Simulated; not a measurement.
# ZnS, carrier doping

Consider ZnS (space group R3m, No. 160; a = 3.784 Å, c = 27.900 Å (hexagonal axes)).

Carriers are added at fixed cell with a uniform background; the Fermi–Dirac width is that of 300 K.

All numbers come from DFT with PBEsol, PAW potentials and a 420 eV plane-wave cutoff, no spin-orbit coupling.

Candidates:
(a) holes 3.0×10^21 cm⁻³
(b) holes 7.0×10^21 cm⁻³
(c) electrons 3.0×10^21 cm⁻³
(d) holes 2.0×10^21 cm⁻³

For the base:

```
Item                            Value
----------------------------  -------
Gap between the host's bands  2.13 eV
```

Q: Order them by gap between the host's bands, lowest first.

A: (c) electrons 3.0×10^21 cm⁻³ (2.08 eV), (d) holes 2.0×10^21 cm⁻³ (2.19 eV), (a) holes 3.0×10^21 cm⁻³ (2.22 eV), (b) holes 7.0×10^21 cm⁻³ (2.32 eV)

Charged cell with a jellium background: band edges are those of the host's band count, energies are not comparable with the neutral cell, and many-body gap narrowing is missing. No phonon test of stability was made. This is not the structure that ZnS has at room temperature and ambient pressure.
